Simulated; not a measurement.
A zone-centre phonon calculation of WSi2 (P1, 3 atoms in the cell) with the program.

Method: PBE, PAW files (plane waves).

```yaml
crystal:
  lattice:
    - [-1.60500, 1.60500, 3.91500]
    - [1.60500, -1.60500, 3.91500]
    - [1.60500, 1.60500, -3.91500]
  atoms:
    - { symbol: Si, position: [0.66474, 0.66077, 0.99957] }
    - { symbol: Si, position: [0.32434, 0.33524, 0.97244] }
    - { symbol: W, position: [0.01092, 0.00399, 0.02799] }
```

Reference input (self-consistent single point, DFT, PBE, plane waves, PAW files): kpoints.mp_grid.grid = 7 7 9; hamiltonian.xc = pbe; hamiltonian.pseudopotentials = {kind: paw} (an earlier, softer set of the program's PAW files); scf.occupations.method = gaussian; scf.occupations.width = 0.136 eV. This run's input differs from it in these lines:

```diff
@@ -17,6 +17,4 @@
   occupations: { method: gaussian, width: 0.136 eV }
-output:
-  forces: true
-  eigenvalues: true
-  stress: true
+phonons:
+  method: dfpt
```

Log, with long lists cut:

```
SCF iter   1: F=—  HF=-11658.699587 eV  |F-HF|=—  |Δ(HF+E_count)|=         —  Δρ=5.07e-2  dr2=1.04e0  ethr=3.10e-3  ⟨swp⟩=5.5  Hψ=19705  notcnv=0
all-band conjugate gradients solve this SCF's bands
preconditioner: auto → Kerker (q_TF=auto, 2.466 Å⁻¹)
SCF iter   2: F=—  HF=-11658.455320 eV  |F-HF|=—  |Δ(HF+E_count)|=   2.44e-1  Δρ=2.74e-2  dr2=2.44e-1  ethr=3.10e-3  ⟨swp⟩=2.2  Hψ=6193  notcnv=0
   [... lines left out ...]
SCF iter   6: F=—  HF=-11658.376916 eV  |F-HF|=—  |Δ(HF+E_count)|=   5.88e-7  Δρ=1.21e-5  dr2=5.60e-8  ethr=9.28e-9  ⟨swp⟩=2.5  Hψ=4840  notcnv=0
SCF iter   7: F=—  HF=-11658.376916 eV  |F-HF|=—  |Δ(HF+E_count)|=  3.91e-10  Δρ=2.33e-6  dr2=2.78e-9  ethr=2.55e-10  ⟨swp⟩=2.5  Hψ=5132  notcnv=0
SCF iter   8: F=—  HF=-11658.376916 eV  |F-HF|=—  |Δ(HF+E_count)|=  6.51e-10  Δρ=2.67e-7  dr2=2.76e-11  ethr=1.27e-11  ⟨swp⟩=2.3  Hψ=4686  notcnv=0
SCF iter   9: F=-11658.376916 eV  HF=-11658.376916 eV  |F-HF|=0.00e0  |Δ(HF+E_count)|=  3.64e-12  Δρ=4.36e-8  dr2=1.06e-12  ethr=1.00e-12  ⟨swp⟩=5.2  Hψ=13586  notcnv=0
SCF 1 converged in 9 iterations: F = -11658.376916 eV  dr2 = 1.06e-12
DFPT response loops at Γ: preconditioner auto → Kerker (q_TF=auto, 2.466 Å⁻¹) (partly filled bands, converged f_vac=0.000) …
Free energy (F): -11658.376916 eV
Internal energy: -11658.375090 eV  (E = F + TS)
E sigma→0 (E₀):  -11658.376003 eV
Entropy (-TS):   -0.001827 eV (-0.609 meV/atom)
Fermi energy:    16.642981 eV
--- Phonons (Γ-DFPT): 9 representative perturbations + reference, on 221 of 441 k-points (Σ response iterations 27) ---
  k mesh reduced under 1 symmetry operation, with k and −k counted as one. Each operation leaves every solved perturbation unchanged …
  ASR residual: 2.215e-5 → 0.000e0 eV/Å²; symmetrization residual: 2.758e-6 eV/Å²
  ASR residual per site (eV/Å²): 3.97e-6 7.70e-6 2.21e-5
  Γ frequencies (cm⁻¹): 0.00 0.00 0.00 261.82 269.98 280.79 339.01 366.76 475.97
  non-analytic LO–TO correction: not included (Born effective charges unavailable; polar crystals: no LO–TO splitting at Γ)
```

The run converged in 9 iterations. 

Summary of the result:
- Free energy E − TS (on the zero of these files) = -11658.3769 eV
- Fermi level (on the code's own zero) = 16.64 eV
- Zone-centre frequencies (cm⁻¹; negative means imaginary) = 0, 0, 0, 262, 270, 281, 339, 367, 476

The starting cell has typed, rounded lattice constants, without a prior relaxation at this level. Its atoms were displaced at random from the sites of space group no. 139. Spin polarisation is off.

Cost on one core of a shared machine: roughly 2 min.

Keys are those of the program.
